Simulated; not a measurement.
**Response to strain in AlRu**

The reference is AlRu in the CsCl type structure (space group Pm-3m, No. 221; a = 2.9770 Å; relaxed with 0.1 eV smearing).

Strains are applied to the cell and any free atomic positions relax.

Level of theory: PBEsol (PAW; 420 eV plane waves; no spin-orbit coupling).

Candidates:
(a) isotropic strain −3.00 %
(b) isotropic strain +1.00 %
(c) isotropic strain +2.50 %

Notes on the quantities. energy relative to the base: free energy F.

Q: Order them by energy relative to the base, highest first.

A: (a) isotropic strain −3.00 % (+81 meV/atom), (c) isotropic strain +2.50 % (+47 meV/atom), (b) isotropic strain +1.00 % (+7.8 meV/atom)

Stability against distortions was not tested. All final runs are without spin polarisation.
